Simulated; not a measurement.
Results of r²SCAN+rVV10 (PAW) for CrCl₂ (Pnnm, No. 58).

Run with plane-wave cutoff 500 eV, 6×6×12 k mesh (along the axes of the cell as run), Fermi–Dirac smearing 0.05 eV, ferromagnetic order (both Cr moments parallel), scalar-relativistic PAW data made under PBE.

Cell (relaxed at this level):

```xyz
6
Lattice="5.8915 0.0000 0.0000 0.0000 6.5237 0.0000 0.0000 0.0000 3.4826" Properties=species:S:1:pos:R:3 pbc="T T T"
Cr     2.9457     3.2619     1.7413
Cr     0.0000     0.0000     0.0000
Cl     4.5552     0.9357     1.7413
Cl     1.3362     5.5880     1.7413
Cl     1.6095     2.3262     0.0000
Cl     4.2820     4.1976     0.0000
```

Question: Give the computed band gap.

Answer: 
band gap: 0.85 eV (on the SCF k mesh)

Note: the ferromagnetic order was assumed, not searched for or taken from measurement. Real CrCl₂ orders antiferromagnetically at low temperature, and its gap may differ.

Static lattice: no zero-point or thermal effects.
